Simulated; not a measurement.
Starting geometry of a relaxation of a model of amorphous Hf$_{18}$O$_{36}$Ag, as a machine-learned potential (CHGNet) left it. It is a model cell: composition and starting density were chosen by hand, and all elements were melted together.

```
AgHf18O36
1.0
    8.94653     0.00000     0.00000
    0.00000     8.94653     0.00000
    0.00000     0.00000     8.94653
Hf O Ag
18 36 1
Direct
  0.13606   0.58213   0.59149
  0.24014   0.95896   0.57339
  0.93983   0.03191   0.87579
  0.66477   0.88052   0.11737
  0.85321   0.96228   0.51433
  0.06044   0.32960   0.33492
  0.83917   0.34880   0.70087
  0.38002   0.13848   0.32744
  0.98347   0.61174   0.00596
  0.32631   0.71865   0.91654
  0.71638   0.71795   0.77040
  0.77590   0.63738   0.36719
  0.50638   0.39744   0.89333
  0.53996   0.05943   0.74723
  0.18416   0.27397   0.97543
  0.72100   0.23371   0.21942
  0.51004   0.45497   0.52371
  0.32040   0.70431   0.28605
  0.55607   0.06376   0.20229
  0.89250   0.80845   0.88834
  0.32376   0.45867   0.63698
  0.88024   0.14562   0.37620
  0.00324   0.26032   0.82879
  0.18860   0.51997   0.35929
  0.94535   0.72589   0.49792
  0.44074   0.07199   0.54889
  0.31314   0.47440   0.96836
  0.45911   0.76547   0.10523
  0.39898   0.19558   0.87610
  0.03372   0.97241   0.65962
  0.67178   0.87005   0.61531
  0.71034   0.55237   0.58455
  0.52887   0.62079   0.36551
  0.29181   0.92746   0.32487
  0.59915   0.31528   0.69709
  0.17136   0.71554   0.10009
  0.18246   0.16907   0.45625
  0.12948   0.05072   0.98284
  0.64335   0.35313   0.05243
  0.78268   0.11312   0.70243
  0.52037   0.62189   0.82656
  0.83378   0.42357   0.30948
  0.03037   0.40746   0.09457
  0.12945   0.64540   0.81034
  0.27364   0.74362   0.51861
  0.83474   0.52204   0.84448
  0.80431   0.67959   0.13513
  0.62190   0.90482   0.89428
  0.74923   0.86742   0.33192
  0.54531   0.29934   0.36856
  0.99552   0.40388   0.55355
  0.34811   0.89983   0.77098
  0.24520   0.25041   0.19196
  0.81299   0.06931   0.06753
  0.04813   0.96316   0.21448
```

These are PBE, scalar-relativistic without spin-orbit coupling (plane waves to 420 eV, PAW) values and carry that method's errors. Sampling: the zone centre alone; Fermi-Dirac width 0.02 eV; collinear spin, started from a total moment of 1 μB (at the end a net moment of 1.0 μB). The cell may change its volume, not its shape.

Neighbours within Hf-Hf 3.34 Å, Hf-O 2.56 Å, Hf-Ag 3.27 Å, O-O 1.58 Å, O-Ag 2.53 Å, Ag-Ag 3.19 Å count as bonded. Two cations that share two anions don't count as bonded, nor two that share one unless they lie closer than Hf-Hf 3.25 Å, Hf-Ag 3.18 Å, Ag-Ag 3.10 Å.

Q: What does the relaxation do?

A: The energy falls by 9 meV/atom in 10 steps, and the largest force component goes from 1.00 to 0.010 eV/Å. The calculation finished and met its thresholds. The volume changes by +1.1 %, to 724.3 Å³ (the energy change holds a step of up to some meV/atom where a fresh plane-wave basis is taken at the new cell). Stress components of up to 1.4 GPa stay. Mean coordination at one set of cut-offs (metal atoms count anions alone where O, N, F or Cl are present): Hf 6.00 to 6.00, O 3.06 to 3.06, Ag 2.00 to 2.00.

Q: Which 12 atoms move most, and how (Å, apart from the cell's own change and a common shift)?

A: 
| atom | dx | dy | dz |
|---|---|---|---|
| O25 | -0.19 | -0.07 | 0.21 |
| Ag55 | 0.03 | -0.11 | 0.15 |
| O34 | 0.18 | 0.00 | 0.01 |
| O22 | -0.09 | 0.10 | 0.08 |
| Hf11 | 0.04 | -0.02 | -0.12 |
| O26 | -0.04 | 0.10 | 0.02 |
| O32 | -0.05 | -0.09 | -0.03 |
| O45 | -0.11 | 0.00 | -0.01 |
| O39 | 0.08 | 0.07 | -0.01 |
| Hf17 | -0.06 | -0.07 | 0.03 |
| O46 | 0.06 | -0.01 | -0.07 |
| O33 | -0.07 | -0.05 | 0.04 |
